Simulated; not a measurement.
Start from Si (space group Ia-3, No. 206; a = 6.659 Å).

(Cell as relaxed with PBE.)

Levels (PAW): PBE (420 eV, no spin-orbit coupling); PBEsol (420 eV, scalar-relativistic without spin-orbit coupling).

Each level relaxes its own structure.

```
base                      PBE    PBEsol
-------------------  --------  --------
volume per atom      18.45 Å³  17.98 Å³
lattice parameter a   6.659 Å   6.602 Å
band gap                 zero      zero
```

The change: full substitution Si → Pb; the structure is relaxed again.

```csv
quantity,PBE,PBEsol
band gap,zero,?
shortest interatomic distance,3.067 Å,?
```

Question: Predict the PBEsol column.

Answer: 
- band gap, PBEsol: zero
- shortest interatomic distance, PBEsol: 2.997 Å

PBE's shortest interatomic distance lies 0.070 Å above PBEsol's (2.4 %); the two agree on the band gap. Neither level is exact; PBEsol is the comparison here, not a measurement.

No phonon test of stability was made. As relaxed here, Pb is a hypothetical phase, not in the database extracts checked. This is not the structure that Si has at room temperature and ambient pressure. The zero or small gap of Si can change with the level of theory.
